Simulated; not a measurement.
```xyz
20
Lattice="0.0074 0.0000 6.9676 7.1725 0.0000 0.0076 0.0000 9.9854 0.0000" Properties=species:S:1:pos:R:3 pbc="T T T"
Ba     0.4313     2.4963     0.1026
Ba     6.7766     7.4890     6.8869
Sr     3.0964     7.4890     3.6131
Ba     3.9726     2.4963     3.3913
Zr     0.0046    -0.0092     3.4745
Zr     3.5999    -0.0204    -0.0017
Zr     3.5999     5.0130    -0.0017
Zr     0.0046     5.0018     3.4745
S      7.0873     2.4963     3.9887
S      0.1404     7.4890     3.0112
S      3.6453     7.4890     0.6299
S      3.5901     2.4963     6.5189
S      1.5154     9.6171     5.5104
S      5.7035     0.3475     1.4282
S      2.0890     0.3577     2.0311
S      5.0270     9.5225     4.8745
S      5.0270     5.4556     4.8745
S      2.0890     4.6350     2.0311
S      5.7035     4.6452     1.4282
S      1.5154     5.3610     5.5104
```

Methods: PBE (plane waves to 420 eV, PAW); HSE06 (plane waves to 420 eV, PAW). Geometries and values that name no level are of the first. Spin–orbit coupling is left out; PBE gaps are too small against experiment. Its k-point mesh 3×3×2, Fermi–Dirac width 0.01 eV. HSE06 ran on meshes of its own (2×2×2); its edges and gaps are taken over the mesh and over extra points off it, mostly where PBE has its edges.

Question: Give the composition and order of this alloy cell, and its volume, bond lengths and gap.

Answer: A 20-atom cell of (Ba,Sr)ZrS3 started in the GdFeO3-type perovskite structure, site fractions Ba 0.750, Sr 0.250, short-range order -0.33 in the first shell of the mixed sites (0 is random, a negative value favours unlike neighbours), space group Pm at the end.
The volume per atom is 24.95 Å³. The Ba–S bonds is 3.302 Å on average, from 3.133 to 3.860 (25) and the Ba–Zr bonds comes out as 4.344 Å on average, from 4.023 to 4.731 (24). The S–Zr bonds is 2.562 Å on average, from 2.534 to 2.601 (24), the S–Sr bonds is 3.194 Å on average, from 3.017 to 3.415 (8) and the check of the structure type is not passed: over a tenth of the atoms count other neighbours than the ideal type within 1.2 times their shortest bond (scaled by covalent radii), so no mixing enthalpy is given. The PBE gap over the mesh and listed points off it is 1.12 eV and the HSE06 gap (2×2×2 mesh) is 1.90 eV.
